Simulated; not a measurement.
Surface: Si(100) 2x1 dimer surface, one row of 4 dimers, 5 layers, bottom layer H-capped and fixed, every top atom capped by H; cell 7.7 x 15.3 Å; two neighbouring H replaced by OH; about 5 Å thick over the host's atoms, 24 atoms held; the lower dihydride is canted and the layers over it are shifted sideways by a few tenths of an Å, alike in all states. These are PBE-D3(BJ) (plane waves to 420 eV, PAW) values and carry that method's errors. k mesh 2 x 1 x 1. The slab states were run without spin polarisation. Slab thickness, cell and mesh are as stated and are not converged limits. All energies are electronic energies at 0 K, without vibrations. Each state was relaxed from one prepared geometry.

One SiF4 a cell is brought to Si(100)-2x1:H with two OH. Relaxed result near the molecule:

| atom | x (Å) | y (Å) | z (Å) |
|---|---|---|---|
| H(60) | 8.808 | 12.132 | 9.013 |
| H(61) | 4.623 | 12.187 | 8.999 |
| O(62) | 4.755 | 8.269 | 9.153 |
| H(63) | 4.589 | 7.445 | 9.640 |
| O(64) | 8.831 | 8.278 | 9.222 |
| H(65) | 8.072 | 8.841 | 9.445 |
| Si(a0) | 5.608 | 9.956 | 11.304 |
| F(a1) | 4.153 | 10.443 | 10.958 |
| F(a2) | 5.628 | 8.456 | 11.797 |
| F(a3) | 6.626 | 10.173 | 10.106 |
| F(a4) | 6.136 | 10.849 | 12.498 |

**Question.** What is the adsorption energy against the free SiF4 and the slab before, and how much of it is dispersion?

**Answer.** -0.26 eV (negative: bound); the D3 term gives -0.23 eV of it. Its closest contacts to the rest of the cell: F(a3)...H(65) 2.07 Å, F(a2)...H(63) 2.60 Å, F(a1)...H(61) 2.66 Å.
